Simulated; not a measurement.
Functionals compared on the (11-21) surface of WC-type MoN in its 1x1 cell (cut with top plane N, bottom plane N), outermost plane spacing 0.64 Å in the ideal cut (one of several cuts of this face), with 1 N a cell over the bulk's ratio, in the program (plane waves, PAW). The structure was relaxed with PBE; the other rows are single points on it. Cutoff 420 eV.

Model: 17-atom slab, Mo8N9, 10.3 Å thick at the start (thin: gaps and levels are the slab's own), 10x10x1 mesh, Fermi-Dirac 0.1 eV, dipole correction, all atoms relaxed; held to the start's symmetry, so lower structures may exist; no spin, no spin-orbit, no U. These notes are the PBE run's.

```
functional  work function of the top face (eV)   rough cost of the single point
----------  ----------------------------------  -------------------------------
PBE                                       4.62                                –
LDA                                       5.02         roughly 2.4 core-minutes
PBEsol                                     ___    very roughly 2.4 core-minutes
RPBE                                      4.45  around 2.1 core-minutes (rough)
```

### Question
What belongs in the gaps?

### Answer

- PBEsol, work function of the top face (eV): 4.72

The program is a first-principles code.
